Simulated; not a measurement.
Abridged output:

```
Relaxation: its limit of steps is 50 (relax.max_steps)
Pseudopotential: Si, paw, valence charge 4
Crystal: 8 atoms, lattice volume = 152.905 Å³
Basis set: ecut = 420 eV, 2991 PW (Γ), exchange–correlation on 96×96×80 points (8 copies of the dense FFT grid, shifted against one another)
Bands: 24, of which v1, the nominal top of the filled ones, is band 16 counted from 1 (15 counted from 0)
Symmetry: 8 space group operations
k-points: 171 of 1000
Functional: x = pbe(κ = 0.804, μ = 0.2195149727645171), c = pbe(β = 0.06672455060314922)
SCF iter   1: F=—  HF=-5085.116719 eV  |F-HF|=—  |Δ(HF+E_count)|=         —  Δρ=1.92e-3  dr2=7.60e-3  ethr=1.77e-3  ⟨swp⟩=7.3  Hψ=24386  notcnv=0  defer=15
SCF iter   2: F=—  HF=-5085.117329 eV  |F-HF|=—  |Δ(HF+E_count)|=   6.10e-4  Δρ=1.17e-3  dr2=3.02e-3  ethr=2.38e-5  ⟨swp⟩=2.2  Hψ=7244  notcnv=0  defer=67
SCF 1 converged in 6 iterations: F = -5085.117192 eV  dr2 = 1.30e-8
relax step   1: F+E_penalty+E_count = -5085.11719160 eV  Δ(F+E_penalty+E_count) = +0.000e0 eV  max|allowed force component| = 1.773e-1 eV/Å  Δτ_max = 0.0000 Å  P = -3.071 GPa  Ω = 152.905 Å³  fix = [a, b, gamma]  reactions: a -4.646, b -4.723 GPa  (6 SCF iters, dr2 threshold 1.00e-7 eV, accepted)
[... steps on the carried basis left out ...]
relax step   5: F+E_penalty+E_count = -5085.12938344 eV  Δ(F+E_penalty+E_count) = -1.448e-5 eV  max|allowed force component| = 3.174e-4 eV/Å  Δτ_max = 0.0001 Å  P = -2.838 GPa  Ω = 153.049 Å³  energy of the carried Pulay correction = -1.785e-5 eV  fix = [a, b, gamma]  reactions: a -4.251, b -4.262 GPa  (3 SCF iters, dr2 threshold 7.53e-9 eV, accepted)
Crystal: 8 atoms, lattice volume = 153.049 Å³
SCF iter   1: F=—  HF=-5085.129363 eV  |F-HF|=—  |Δ(HF+E_count)|=         —  Δρ=1.62e-6  dr2=3.25e-9  ethr=7.97e-8  ⟨swp⟩=3.0  Hψ=35468  notcnv=0
SCF iter   2: F=—  HF=-5085.129401 eV  |F-HF|=—  |Δ(HF+E_count)|=   3.80e-5  Δρ=1.03e-6  dr2=1.75e-9  ethr=1.02e-11  ⟨swp⟩=3.4  Hψ=8682  notcnv=0
SCF 6 converged in 5 iterations: F = -5085.129401 eV  dr2 = 4.04e-14
SCF converged after 5 iterations
Free energy (F): -5085.129401 eV
Internal energy: -5085.125062 eV  (E = F + TS)
E sigma→0 (E₀):  -5085.127231 eV
Entropy (-TS):   -0.004339 eV (-0.542 meV/atom)
Fermi energy:    7.064343 eV
[...]
  atom   3  Si     0.00031345    -0.00010949    -0.00020860
  atom   4  Si    -0.00031345     0.00010949    -0.00020860
  atom   5  Si     0.00031345     0.00010949    -0.00020860
  atom   6  Si    -0.00031345    -0.00010949    -0.00020860
  atom   7  Si    -0.00031345     0.00010949     0.00020860
  atom   8  Si     0.00031345    -0.00010949     0.00020860
--- Stress (GPa, compression-positive) ---
       -4.251145      -0.000000       0.000000
       -0.000000      -4.261284      -0.000000
        0.000000      -0.000000      -0.000559
  P = ⅓ Tr σ = -2.8377 GPa (-28.377 kbar)
--- Relaxed structure (5 steps of the walk, 5 accepted, 1 SCFs on fresh bases) ---
  cell:  # Å, volume = 153.0489 Å³
    - [6.8177829407, 1.969074337931028e-22, -5.181430585154318e-11]
    - [1.969074221353734e-22, 6.8177829407, 5.181430431760646e-11]
    - [3.4088914703750235, -3.4088914703750235, 3.292636138626196]
  atoms:
    - { symbol: Si, position: [0.0017488135422488588, -0.00034111741610449997, 0.19978619006525322] }
    - { symbol: Si, position: [0.298464996392498, 0.2001273074813577, 0.19978619006525314] }
    - { symbol: Si, position: [0.498251186457751, 0.29987269251864235, 0.8002138099347469] }
    - { symbol: Si, position: [0.20153500360750232, 0.5003411174161043, 0.8002138099347466] }
    - { symbol: Si, position: [0.998251186457751, 0.0003411174161045971, 0.8002138099347468] }
    - { symbol: Si, position: [0.7015350036075021, 0.7998726925186423, 0.8002138099347467] }
    - { symbol: Si, position: [0.5017488135422488, 0.7001273074813579, 0.19978619006525317] }
    - { symbol: Si, position: [0.7984649963924979, 0.4996588825838954, 0.19978619006525314] }
```

Q: What was computed, and what are the main results?

A: Si, 8 atoms in the cell, with PBE (plane waves to 420 eV, PAW, spin-orbit coupling left out). The last SCF converged to F = -5085.129401 eV, or -635.6412 eV per atom, at a pressure of -2.84 GPa. The total energy compares only with runs of the same code, potentials and settings.

The cells carry an imposed strain or load. No phonon test of stability was made. The cell was made from Si (space group Ia-3, No. 206) by this change: biaxial strain +2.39 %, plane normal [001], relaxed out of plane. This is not the structure that Si has at room temperature and ambient pressure.

Keys are those of the program.
